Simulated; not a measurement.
zinc blende HgS, (111) cell, strained to CdS (HgS held in this type, which need not be the stable form; held in plane at the lattice of CdS): strain -1.08 and -1.08 % in plane, +0.93 % along the normal after relaxing.

```
CELL_PARAMETERS angstrom
      4.19080     0.00000     0.00000
     -2.09540     3.62934     0.00000
      0.00000     0.00000    10.47390
ATOMIC_POSITIONS crystal
  Hg 0.00000 0.00000 0.00175
  S  0.00000 0.00000 0.24825
  Hg 0.33333 0.66667 0.33508
  S  0.33333 0.66667 0.58159
  Hg 0.66667 0.33333 0.66841
  S  0.66667 0.33333 0.91492
```

Levels used, each named beside its values: PBE (plane waves to 420 eV, PAW); PBE with spin-orbit coupling (plane waves to 420 eV, PAW); HSE06 (plane waves to 420 eV, PAW). Geometries and values that name no level are of the first. Values not marked SOC have no spin–orbit coupling. Its k-point mesh 9×9×3, Fermi–Dirac width 0.01 eV. HSE06 ran on meshes of its own (6×6×2); its edges and gaps are taken over the mesh and over extra points off it, mostly where PBE has its edges.

All levels ran on one geometry.

```csv
level,mesh,gap (eV),valence edge over the mean potential (eV),conduction edge (eV)
PBE,9×9×3,under 0.05,–,–
HSE06,6×6×2,…,…,…
PBE+SOC,9×9×3,under 0.05,–,–
```

What belongs in the gaps?


- HSE06, gap (eV): 0.32
- HSE06, valence edge over the mean potential (eV): 1.56
- HSE06, conduction edge (eV): 1.87
